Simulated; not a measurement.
K$_{2}$Te in the anti-fluorite structure (space group Fm-3m, No. 225)

```
CELL_PARAMETERS angstrom
      0.00000     4.04545     4.04545
      4.04545     0.00000     4.04545
      4.04545     4.04545     0.00000
ATOMIC_POSITIONS crystal
  K  0.25000 0.25000 0.25000
  K  0.75000 0.75000 0.75000
  Te 0.00000 0.00000 0.00000
```

The values are results of Kohn–Sham DFT with the PBEsol functional, run with PAW and 420 eV plane waves, without spin-orbit coupling, not measurements. Settings: 7×7×7 k-points, 0.05 eV Fermi–Dirac smearing.

- Volume per atom = 44.14 Å³
- Density = 2.58 g/cm³
- Band gap = 2.16 eV, indirect, L → Γ
- Electron mass = 0.29 mₑ
- Lowest conduction-band minima above the VBM = Γ 2.16 eV; X along ⟨100⟩ 3.07 eV
- Total energy = -3312.192 eV/atom (σ→0; compares only within this code and set-up)

Spin-orbit coupling, missing from the scalar runs, can matter with Te. Masses are band curvatures over ±0.01 Å⁻¹ around the edge. No phonon test of stability was made.
